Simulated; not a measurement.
Consider this model of liquid or glassy (it is in mid-quench) Si₁₀Al₁₆O₄₄. The frame is taken from the quench, at a set temperature of 1350 K (the ramp that ends there ran at a mean of 1858 K), run with the CHGNet potential and a short-range wall. O atoms were pushed apart under 1.9 Å during the dynamics, to hinder bonds among them. The volume is set by the preparation, not predicted. It is a model cell: composition and starting density were chosen by hand, and all elements were melted together. The stretch lasted under a few ps.

```
CELL_PARAMETERS angstrom
      9.90432     0.00000     0.00000
      0.00000     9.90432     0.00000
      0.00000     0.00000     9.90432
ATOMIC_POSITIONS crystal
  Si 0.01575 0.41279 0.82782
  Si 0.98279 0.02612 0.92140
  Si 0.57007 0.58682 0.26072
  Si 0.02409 0.59905 0.25273
  Si 0.65342 0.83269 0.88155
  Si 0.27916 0.51584 0.70910
  Si 0.54760 0.09611 0.77510
  Si 0.23124 0.91748 0.27834
  Si 0.15100 0.38589 0.10968
  Si 0.96256 0.74396 0.87319
  Al 0.71305 0.32419 0.94209
  Al 0.51275 0.88515 0.19023
  Al 0.16606 0.76663 0.51567
  Al 0.19249 0.22660 0.33550
  Al 0.99640 0.94054 0.32787
  Al 0.44603 0.27910 0.52568
  Al 0.79325 0.62258 0.06670
  Al 0.74821 0.05149 0.19026
  Al 0.71513 0.34575 0.69387
  Al 0.29618 0.12132 0.99944
  Al 0.76324 0.42091 0.42187
  Al 0.86442 0.30534 0.17772
  Al 0.54151 0.26390 0.23170
  Al 0.50972 0.56308 0.88796
  Al 0.02218 0.46325 0.50497
  Al 0.93346 0.92709 0.63309
  O  0.63664 0.89068 0.03142
  O  0.55212 0.71355 0.83158
  O  0.73950 0.28011 0.28940
  O  0.28206 0.26103 0.11717
  O  0.83494 0.95167 0.30941
  O  0.87331 0.34927 0.80872
  O  0.03268 0.25707 0.17662
  O  0.13102 0.05681 0.30807
  O  0.56448 0.05912 0.23282
  O  0.99929 0.86376 0.96989
  O  0.61762 0.44250 0.82381
  O  0.62578 0.33898 0.54182
  O  0.14203 0.33008 0.46607
  O  0.46880 0.44043 0.25631
  O  0.36536 0.40146 0.63312
  O  0.05089 0.89825 0.49926
  O  0.84476 0.43440 0.05594
  O  0.86294 0.09035 0.03946
  O  0.64845 0.22339 0.80387
  O  0.46563 0.12875 0.63086
  O  0.09662 0.80319 0.22144
  O  0.23780 0.63955 0.61186
  O  0.35531 0.95373 0.18364
  O  0.11832 0.36562 0.94342
  O  0.92504 0.05607 0.77863
  O  0.11083 0.45345 0.70360
  O  0.52849 0.75131 0.28788
  O  0.12737 0.06957 0.95629
  O  0.69681 0.56676 0.35296
  O  0.59761 0.27183 0.06486
  O  0.85456 0.44243 0.58471
  O  0.15029 0.52667 0.18612
  O  0.79893 0.74490 0.88330
  O  0.98629 0.78156 0.70282
  O  0.94084 0.45756 0.32404
  O  0.65256 0.95910 0.78088
  O  0.32122 0.53213 0.87270
  O  0.62204 0.57379 0.09613
  O  0.36107 0.23002 0.39474
  O  0.88583 0.67673 0.20721
  O  0.43033 0.08276 0.90296
  O  0.28471 0.83834 0.40980
  O  0.07466 0.63507 0.41276
  O  0.96309 0.58959 0.91655
```

Calculation: PBE, scalar-relativistic without spin-orbit coupling (plane waves to 420 eV, PAW). Sampling: the zone centre alone; Fermi-Dirac width 0.1 eV; no spin polarisation.

**Question.** What static pressure (without the ions' kinetic part) does the frame have on this sampling and cutoff?

**Answer.** -1.66 GPa

**Question.** Which atoms bear the largest forces, and how large is the r.m.s. force component?

**Answer.** Si9 (6.71 eV/Å along [-0.10, -0.92, -0.37]), Si4 (6.05 eV/Å along [-0.49, 0.43, 0.76]), Al16 (5.13 eV/Å along [0.26, 0.20, 0.94]), O51 (5.04 eV/Å along [-0.12, -0.27, -0.96]), Si2 (4.94 eV/Å along [-0.37, -0.11, 0.92]), O54 (4.76 eV/Å along [0.91, 0.40, 0.10]), O65 (4.54 eV/Å along [0.04, -0.36, -0.93]), O47 (4.44 eV/Å along [0.34, 0.87, 0.35]). The r.m.s. component is 1.71 eV/Å.
